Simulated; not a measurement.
Worked example: self-consistent single point of TaGa3 (I4/mmm, 4 atoms in the cell) in the unnamed code.

Level of theory: PBEsol, PAW files made with PBE (plane waves; the unnamed code).

```
CELL_PARAMETERS angstrom
     -1.89517     1.89517     4.33188
      1.89517    -1.89517     4.33188
      1.89517     1.89517    -4.33188
ATOMIC_POSITIONS crystal
  Ta 0.00000 0.00000 0.00000
  Ga 0.50000 0.50000 0.00000
  Ga 0.75000 0.25000 0.50000
  Ga 0.25000 0.75000 0.50000
```

Reference input (self-consistent single point, DFT, LDA (PW92), plane waves, PAW files made with PBE): kpoints.mp_grid.grid = 9 9 9; hamiltonian.xc = lda; hamiltonian.pseudopotentials = {kind: paw} (the program's default PAW files); scf.occupations.method = fermi_dirac; scf.occupations.width = 0.0073 Ry. This run's input differs from it in these lines:

Unnamed-code input:
```diff
@@ -14,3 +14,3 @@
 hamiltonian:
-  xc: lda
+  xc: pbesol
   pseudopotentials: { paw: { folder: ./paw }, kind: paw }
```

The program printed (abridged):

```
SCF iter   1: F=—  HF=-21038.547684 eV  |F-HF|=—  |Δ(HF+E_count)|=         —  Δρ=4.88e-2  dr2=2.40e0  ethr=3.10e-3  ⟨swp⟩=5.2  Hψ=9052  notcnv=0
all-band conjugate gradients solve this SCF's bands
preconditioner: auto → Kerker (q_TF=auto, 2.648 Å⁻¹)
SCF iter   2: F=—  HF=-21038.041630 eV  |F-HF|=—  |Δ(HF+E_count)|=   5.06e-1  Δρ=2.97e-2  dr2=4.53e-1  ethr=3.10e-3  ⟨swp⟩=2.0  Hψ=5088  notcnv=0
   [... lines left out ...]
SCF iter   7: F=—  HF=-21037.951126 eV  |F-HF|=—  |Δ(HF+E_count)|=   4.43e-6  Δρ=8.65e-5  dr2=5.02e-6  ethr=5.32e-8  ⟨swp⟩=2.0  Hψ=3907  notcnv=0
SCF iter   8: F=—  HF=-21037.951124 eV  |F-HF|=—  |Δ(HF+E_count)|=   1.79e-6  Δρ=6.04e-5  dr2=1.53e-6  ethr=9.65e-9  ⟨swp⟩=2.0  Hψ=4046  notcnv=0
SCF iter   9: F=—  HF=-21037.951122 eV  |F-HF|=—  |Δ(HF+E_count)|=   1.60e-6  Δρ=1.34e-5  dr2=1.11e-7  ethr=2.95e-9  ⟨swp⟩=2.0  Hψ=4013  notcnv=0
SCF iter  10: F=-21037.951122 eV  HF=-21037.951122 eV  |F-HF|=2.14e-9  |Δ(HF+E_count)|=   8.01e-9  Δρ=2.30e-6  dr2=4.11e-9  ethr=1.92e-10  ⟨swp⟩=4.2  Hψ=8367  notcnv=0
SCF 1 converged in 10 iterations: F = -21037.951122 eV  dr2 = 4.11e-9
Free energy (F): -21037.951122 eV
Internal energy: -21037.921711 eV  (E = F + TS)
E sigma→0 (E₀):  -21037.936417 eV
Entropy (-TS):   -0.029411 eV (-7.353 meV/atom)
Fermi energy:    15.201577 eV
--- Forces (eV/Å), atoms counted from 1 ---
  atom   1  Ta    -0.00000000     0.00000000     0.00000000
   [... zero for the other atoms too ...]
--- Stress (GPa, compression-positive) ---
       -1.326652       0.000000      -0.000000
        0.000000      -1.326652       0.000000
       -0.000000      -0.000000      -1.284688
  P = ⅓ Tr σ = -1.3127 GPa (-13.127 kbar)
  The stress holds the Pulay correction. Without it, at fixed plane waves, as pw.x and ABINIT print it: P = -1.3610 GPa
```

The run converged in 10 iterations. Against the reference run the pressure goes from -5.27 to -1.31 GPa.

The starting cell comes from a database of computed structures (which also holds hypothetical and non-ambient phases and stackings), without a prior relaxation at this level. Spin polarisation is off. The unnamed code's pressure includes its estimate of the finite-basis (Pulay) stress.
